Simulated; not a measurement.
# HgS, pressure series

Base system: HgS in the zinc blende structure (space group F-43m, No. 216; a = 5.928 Å).

Cell and atoms are relaxed at each pressure.

The values are results of r2SCAN/PAW, scalar-relativistic without spin-orbit coupling, not measurements.

| P (GPa) | V (Å³/atom) |
|---|---|
| -2.00 | 27.036 |
| -1.00 | 26.513 |
| 0.30 | 25.914 |
| 0.70 | 25.744 |
| 1.49 | 25.425 |
| 2.98 | 24.883 |
| 4.99 | 24.241 |
| 7.49 | 23.554 |
| 9.99 | 22.960 |

Fit a third-order Birch–Murnaghan equation of state.

Least squares on P(V) = (3B₀/2)[(V₀/V)^(7/3) − (V₀/V)^(5/3)]·[1 + (3/4)(B₀′ − 4)((V₀/V)^(2/3) − 1)] gives V₀ = 26.05 Å³/atom, B₀ = 59 GPa and B₀′ = 4.8.

A case with no gap was solved on a k-mesh chosen for an insulator, which is coarse for it. Load acts through the strain it causes; cell and atoms are relaxed under it. Whether these cells are dynamically stable was not tested. Tetrahedral semiconductors of this kind turn to denser phases somewhere between about 1 and 50 GPa; those were not computed, so compressed cells here can lie past the real transition. The final runs are not spin-polarised.
